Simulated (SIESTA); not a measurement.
## Variants of one calculation on NaMg6Mn (Amm2, 8 atoms in the cell)

```yaml
crystal:
  lattice:
    - [5.22561, 0.00000, 0.00000]
    - [0.00000, 3.23621, 5.61353]
    - [0.00000, -3.23621, 5.61353]
  atoms:
    - { symbol: Na, position: [0.50000, 0.66821, 0.66821] }
    - { symbol: Mg, position: [0.00000, 0.83424, 0.32954] }
    - { symbol: Mg, position: [0.00000, 0.32954, 0.83424] }
    - { symbol: Mg, position: [0.00000, 0.33414, 0.33414] }
    - { symbol: Mg, position: [0.50000, 0.67211, 0.15483] }
    - { symbol: Mg, position: [0.50000, 0.15483, 0.67211] }
    - { symbol: Mg, position: [0.50000, 0.16618, 0.16618] }
    - { symbol: Mn, position: [0.00000, 0.84076, 0.84076], spin: 4.0 }
```
(The spins are starting values, not results.)

Base run A: SIESTA 5.4.2 with GGA PBEsol, numerical atomic orbitals DZP, PseudoDojo PBEsol standard norm-conserving potentials (rewritten from UPF to PSML), self-consistent single point.

Its settings: XC.functional = GGA; XC.authors = PBEsol; potentials = PseudoDojo PBEsol standard; PAO.BasisSize = DZP; PAO.EnergyShift = 0.01 Ry; MeshCutoff = 350 Ry; kgrid.MonkhorstPack = 3 3 3 shifted by 0.5 0.5 0.5; OccupationFunction = FD; ElectronicTemperature = 1160.45 K; Spin = polarized; DM.InitSpin = [1 +0.00, 2 +0.00, 3 +0.00, 4 +0.00, 5 +0.00, 6 +0.00, 7 +0.00, 8 +4.00]; MaxSCFIterations = 150; SCF.Mixer.Method = Broyden; SCF.Mixer.Weight = 0.1; SCF.Mixer.History = 6; SCF.DM.Tolerance = 1.0E-05.

The starting cell comes from a database of computed structures (which also holds hypothetical and non-ambient phases and stackings), without a prior relaxation at this level. Its lattice was rescaled by a random factor within 2.5 % of one. With one magnetic atom in the cell only a parallel order is possible. Values carry the incompleteness of an atom-centred basis. Without a gap this mesh is coarse (it stands for a supercell whose shortest vector is 16 Å).

ΔF is the free energy per atom less that of run A. A dash stands where there is no value to compare (another energy zero or no entropy term, no result, no spin, no clean gap, or a mesh too coarse for one). Total energies depend on the potentials, the functional and any Hubbard or dispersion term, so they are compared only between runs that share all of them.

Runs E sample the zone with one or two k-points, far too few for so small a cell.

```tsv
run	change	ΔF (meV/atom)	pressure (GPa)	largest force (eV/Å)	size of the net moment (μB/atom)	k-points	basis size
A	base	0.00	-2.21	0.072	0.50	18	82
B	ElectronicTemperature: 1160.45 K → 580.23 K	7.1	-2.23	0.076	0.50	18	82
C	lattice scaled by 1.015	23.4	-3.73	0.060	0.51	18	82
D	kgrid.MonkhorstPack: 3 3 3 shifted by 0.5 0.5 0.5 → 2 2 2 shifted by 0.5 0.5 0.5	-6.1	-2.15	0.186	0.48	4	82
E	kgrid.MonkhorstPack: 3 3 3 shifted by 0.5 0.5 0.5 → 1 1 1 shifted by 0.5 0.5 0.5	-576.5	-3.24	0.306	0.73	1	82
F	parallel starting moments (0 0 0 0 0 0 0 1 μB); DM.InitSpin: [1 +0.00, 2 +0.00, 3 +0.00, 4 +0.00, 5 +0.00, 6 +0.00, 7 +0.00, 8 +4.00] → [1 +0.00, 2 +0.00, 3 +0.00, 4 +0.00, 5 +0.00, 6 +0.00, 7 +0.00, 8 +1.00]	0.00	-2.21	0.072	0.50	18	82
G	SCF.DM.Tolerance: 1.0E-05 → 1.0E-04	0.00	-2.21	0.072	0.50	18	82
H	PAO.BasisSize: DZP → TZDP	–	-2.42	0.050	0.50	18	119
I	Diag.Algorithm: default → QR	0.00	-2.21	0.072	0.50	18	82
```

Run D against A: The free energy goes down by 6.1 meV/atom, the pressure stays near -2.15 GPa while the yy stress (positive for compression) goes from -2.77 to -4.89 GPa, the largest force goes from 0.072 to 0.186 eV/Å and the size of the net moment hardly changes (0.50 to 0.48 μB/atom).

Run C against A: The free energy rises by 23.4 meV/atom, the pressure goes from -2.21 to -3.73 GPa, the largest force goes from 0.072 to 0.060 eV/Å and the size of the net moment moves little (0.50 to 0.51 μB/atom).

Run E against A: The free energy goes down by 576 meV/atom, the pressure goes from -2.21 to -3.24 GPa, the largest force goes from 0.072 to 0.306 eV/Å and the size of the net moment goes from 0.50 to 0.73 μB/atom.
